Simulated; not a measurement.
Subject: the formation energy of MgC6 (P6₃/mmc) from the elements. Reaction: Mg (hcp) + 6 C (graphite) → MgC6 (P6₃/mmc). Negative: the products are lower in energy. The value is per atom of the solid.

MgC6 (P6₃/mmc), 14 atoms in the cell; this is a structure built by hand that this text hasn't matched to a measured one, k-point mesh 12×12×4 on the run's own vectors.
```yaml
crystal:
  lattice:
    - [4.34738, 0.00000, 0.00000]
    - [-2.17369, 3.76494, 0.00000]
    - [0.00000, 0.00000, 7.76346]
  atoms:
    - { symbol: Mg, position: [0.33333, 0.66667, 0.25000] }
    - { symbol: Mg, position: [0.66667, 0.33333, 0.75000] }
    - { symbol: C, position: [0.33241, 0.00000, 0.00000] }
    - { symbol: C, position: [0.66759, 0.00000, 0.00000] }
    - { symbol: C, position: [0.33241, 0.33241, 0.50000] }
    - { symbol: C, position: [0.66759, 0.66759, 0.50000] }
    - { symbol: C, position: [0.00000, 0.33241, 0.00000] }
    - { symbol: C, position: [0.00000, 0.66759, 0.00000] }
    - { symbol: C, position: [0.66759, 0.00000, 0.50000] }
    - { symbol: C, position: [0.33241, 0.00000, 0.50000] }
    - { symbol: C, position: [0.66759, 0.66759, 0.00000] }
    - { symbol: C, position: [0.33241, 0.33241, 0.00000] }
    - { symbol: C, position: [0.00000, 0.66759, 0.50000] }
    - { symbol: C, position: [0.00000, 0.33241, 0.50000] }
```

Mg (hcp, P6₃/mmc), 2 atoms in the cell, k-point mesh 24×24×12 on the run's own vectors. Conventional cell: a = b = 3.1370 Å, c = 5.1011 Å, α = β = 90.00°, γ = 120.00°.

C (graphite, P6₃/mmc), 4 atoms in the cell, k-point mesh 18×18×6 on the run's own vectors. Conventional cell: a = b = 2.4650 Å, c = 6.7419 Å, α = β = 90.00°, γ = 120.00°.

Computed with an electronic-structure code (plane waves, PAW), the program's default PAW set, cutoff 420 eV, 500 eV for r2SCAN. The structures are at rest with PBE+D3(BJ); other levels are single points on them. Neutral cells; Fermi-Dirac smearing of at most 0.10 eV in the solids, energies taken to zero width. The lattices are those relaxed with PBE+D3(BJ), so at other levels the solids can be strained, which adds to the spread. A dispersion term (D3(BJ), or D4 for r2SCAN) was computed beside these levels and is taken off wherever the name lacks it. Static lattices, no vibrational contributions. No structure search was made; lower ones may exist.

Problem. Give the value at the level r2SCAN.

Solution. 0.24 eV/atom, for Mg (hcp) + 6 C (graphite) → MgC6 (P6₃/mmc).

Problem. How does the value move with the functional?

Solution. 
| Functional | value (eV/atom) | less r2SCAN |
|---|---|---|
| PBE | 0.25 | 0.01 |

The levels span only 0.01 eV/atom, too little to tell them apart.

The program is a first-principles code.
